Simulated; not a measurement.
Starting structure for a constructed model of the (000-1) surface of 4H silicon carbide, C-terminated, 2x2 Si adatom at H3 (bottom of the slab: 4 H on 4 bottom sites).

```yaml
crystal:
  lattice:
    - [6.18818, 0.00000, 0.00000]
    - [-3.09409, 5.35912, 0.00000]
    - [0.00000, 0.00000, 27.00000]
  atoms:
    - { symbol: Si, position: [0.33333, 0.16667, 0.35854] }
    - { symbol: Si, position: [0.83333, 0.16667, 0.35854] }
    - { symbol: Si, position: [0.33333, 0.66667, 0.35854] }
    - { symbol: Si, position: [0.83333, 0.66667, 0.35854] }
    - { symbol: C, position: [0.00000, 0.00000, 0.38202] }
    - { symbol: C, position: [0.50000, 0.00000, 0.38202] }
    - { symbol: C, position: [0.00000, 0.50000, 0.38202] }
    - { symbol: C, position: [0.50000, 0.50000, 0.38202] }
    - { symbol: Si, position: [0.00000, 0.00000, 0.45235] }
    - { symbol: Si, position: [0.50000, 0.00000, 0.45235] }
    - { symbol: Si, position: [0.00000, 0.50000, 0.45235] }
    - { symbol: Si, position: [0.50000, 0.50000, 0.45235] }
    - { symbol: C, position: [0.16667, 0.33333, 0.47557] }
    - { symbol: C, position: [0.66667, 0.33333, 0.47557] }
    - { symbol: C, position: [0.16667, 0.83333, 0.47557] }
    - { symbol: C, position: [0.66667, 0.83333, 0.47557] }
    - { symbol: Si, position: [0.16667, 0.33333, 0.54612] }
    - { symbol: Si, position: [0.66667, 0.33333, 0.54612] }
    - { symbol: Si, position: [0.16667, 0.83333, 0.54612] }
    - { symbol: Si, position: [0.66667, 0.83333, 0.54612] }
    - { symbol: C, position: [0.00000, 0.00000, 0.56960] }
    - { symbol: C, position: [0.50000, 0.00000, 0.56960] }
    - { symbol: C, position: [0.00000, 0.50000, 0.56960] }
    - { symbol: C, position: [0.50000, 0.50000, 0.56960] }
    - { symbol: Si, position: [0.00000, 0.00000, 0.63993] }
    - { symbol: Si, position: [0.50000, 0.00000, 0.63993] }
    - { symbol: Si, position: [0.00000, 0.50000, 0.63993] }
    - { symbol: Si, position: [0.50000, 0.50000, 0.63993] }
    - { symbol: C, position: [0.33333, 0.16667, 0.66315] }
    - { symbol: C, position: [0.83333, 0.16667, 0.66315] }
    - { symbol: C, position: [0.33333, 0.66667, 0.66315] }
    - { symbol: C, position: [0.83333, 0.66667, 0.66315] }
    - { symbol: H, position: [0.33333, 0.16667, 0.30372] }
    - { symbol: H, position: [0.83333, 0.16667, 0.30372] }
    - { symbol: H, position: [0.33333, 0.66667, 0.30372] }
    - { symbol: H, position: [0.83333, 0.66667, 0.30372] }
    - { symbol: Si, position: [0.16667, 0.33333, 0.69628] }
```

The numbers are results of PBE (plane waves to 420 eV, PAW), not measurements.

Slab: 37 atoms, 10.6 Å thick at the start with caps and adatoms (thin: gaps and levels are the slab's own); k 5x5x1, smearing 0.025 eV, dipole-corrected; 8 atoms held, the rest relaxed; start symmetry kept, larger cells not searched; no spin, no spin-orbit, no U. Held atoms (counted from 1): 1, 2, 3, 4, 5, 6, 7, 8.

Which atoms move most when this structure relaxes, how far, and what energy is gained?

the energy falls by 1.64 eV. In PBE it is, or lies within 0.01 eV a 1x1 cell of, the lowest of the 3 structures of its composition computed so far; subsurface sites and larger cells were not tried. Moves over a fifth of the largest (Å, atoms counted from 1):

```tsv
atom	Δx	Δy	Δz
Si26	0.00	0.00	0.26
C22	0.00	0.00	0.13
Si25	0.00	-0.11	-0.07
Si27	-0.10	0.06	-0.07
Si28	0.10	0.06	-0.07
C29	-0.09	0.05	0.01
C30	0.09	0.05	0.01
C31	0.00	-0.10	0.01
C32	0.00	0.00	-0.07
C21	0.00	0.01	-0.05
C23	0.01	-0.01	-0.05
C24	-0.01	-0.01	-0.05
```

Path of the relaxation:

| step | E − E_final (eV) |
|---|---|
| 1 | 1.635 |
| 2 | 0.218 |
| 3 | 0.125 |
| 4 | 0.008 |
| 5 | 0.000 |
| 6 | 0.000 |
| 7 | 0.000 |
